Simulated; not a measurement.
An unnamed-code run: a single point on CdTe with a change (biaxial strain −2.73 %, plane normal [001], relaxed out of plane), its geometry relaxed with PBEsol; DFT with HSE06, PAW potentials and a 420 eV plane-wave cutoff in the unnamed code, no spin-orbit coupling.

Input:

Unnamed-code input:
```yaml
crystal:
  lattice:
    - [4.4003188116, 0, 0]
    - [2.2001594058, 3.8107878756, 0]
    - [0, 0, 10.4888132627]
  atoms:
    - { symbol: Cd, position: [1, 0.4353331023, 0.6666666667] }
    - { symbol: Cd, position: [0.5646668977, 0, 0] }
    - { symbol: Cd, position: [0.4353331023, 0.5646668977, 0.3333333333] }
    - { symbol: Te, position: [1, 0.465026402, 0.1666666667] }
    - { symbol: Te, position: [0.534973598, 0, 0.5] }
    - { symbol: Te, position: [0.465026402, 0.534973598, 0.8333333333] }
basis: { ecutwfc: 420, ecutrho_ratio: 4, xc_grid: 2, fft_grid_basis: typed }
kpoints: { mp_grid: { grid: [6, 6, 2] } }
hamiltonian:
  xc: hse06
  dispersion: none
  pseudopotentials: { kind: paw }
scf: { occupations: { method: fermi_dirac, width: 0.01 } }
output: { eigenvalues: true, eigenstates: { kpoints: [[0, 0, -0.5], [0, 0, 0], [0.333333, 0.666667, 0], [0.5, 0.5, 0]] } }
```

Output (explanatory and most iteration lines left out):

```
Pseudopotential: Cd, paw, valence charge 20
Pseudopotential: Te, paw, valence charge 16
Crystal: 6 atoms, lattice volume = 175.884 Å³
Basis set: ecut = 420 eV, 3449 PW (Γ), exchange–correlation on 60×60×144 points (8 copies of the dense FFT grid, shifted against one another)
Bands: 65, of which v1, the nominal top of the filled ones, is band 54 counted from 1 (53 counted from 0)
Symmetry: 6 space group operations
Space group: P3121 (ITA 152), of the structure as read, at distance tolerance 5.6e-5 Å
k-points: 14 of 72 (time reversal used)
Functional: x = pbe(κ = 0.804, μ = 0.2195149727645171), c = pbe(β = 0.06672455060314922), warm-up for x = pbe(κ = 0.804, μ = 0.2195149727645171) + 0.25 (exact …
SCF iter   1: F=—  HF=-45705.140900 eV  |F-HF|=—  |Δ(HF+E_count)|=         —  Δρ=1.38e-3  dr2=4.09e-3  ethr=1.77e-3  ⟨swp⟩=9.9  Hψ=3889  notcnv=0
SCF iter   2: F=—  HF=-45705.141003 eV  |F-HF|=—  |Δ(HF+E_count)|=   1.03e-4  Δρ=4.22e-4  dr2=2.04e-4  ethr=1.89e-7  ⟨swp⟩=3.4  Hψ=4623  notcnv=0  defer=3
SCF 1 stopped early in 4 iterations: F = -45705.141249 eV  dr2 = 4.42e-6
Crystal: 6 atoms, lattice volume = 175.884 Å³
Functional: x = pbe(κ = 0.804, μ = 0.2195149727645171) + 0.25 (exact − pbe) at short range (hse, ω = 0.20786987370883472 Å⁻¹), c = pbe(β = 0.06672455060314922); HSE06 as pw.x's `hse` composes it (authors' and Libxc's form: `xc: wpbeh`)
SCF iter   1: F=—  HF=-45730.054940 eV  |F-HF|=—  |Δ(HF+E_count)|=         —  Δρ=6.18e-3  dr2=5.14e-2  ethr=4.10e-8  ⟨swp⟩=12.0  Hψ=5196  notcnv=0
SCF iter   2: F=—  HF=-45730.041963 eV  |F-HF|=—  |Δ(HF+E_count)|=   1.30e-2  Δρ=2.18e-3  dr2=6.45e-3  ethr=4.10e-8  ⟨swp⟩=5.0  Hψ=3787  notcnv=0
SCF 2 stopped early in 6 iterations: F = -45730.066944 eV  dr2 = 5.14e-6
Crystal: 6 atoms, lattice volume = 175.884 Å³
SCF iter   1: F=—  HF=-45730.067346 eV  |F-HF|=—  |Δ(HF+E_count)|=         —  Δρ=5.02e-5  dr2=3.33e-6  ethr=1.04e-6  ⟨swp⟩=6.0  Hψ=1984  notcnv=0
SCF iter   2: F=—  HF=-45730.067346 eV  |F-HF|=—  |Δ(HF+E_count)|=   1.59e-7  Δρ=1.98e-5  dr2=5.72e-7  ethr=2.93e-9  ⟨swp⟩=4.0  Hψ=2495  notcnv=0
SCF 3 converged in 4 iterations: F = -45730.067346 eV  dr2 = 4.79e-8
Free energy (F): -45730.067347 eV
Internal energy: -45730.067347 eV  (E = F + TS)
E sigma→0 (E₀):  -45730.067347 eV
Fermi energy:    9.954436 eV
```

Single points use the geometry relaxed with PBEsol. HSE06 was sampled on its mesh, a few special points and the semilocal edge points, so its gap is an upper bound. With Te present, leaving out spin-orbit coupling can change the band edges. No phonon test of stability was made. The cell was made from CdTe (space group P3_121, No. 152; a cell from a computed database, its experimental status unchecked) by this change: biaxial strain −2.73 %, plane normal [001], relaxed out of plane. This is not the structure that CdTe has at room temperature and ambient pressure.
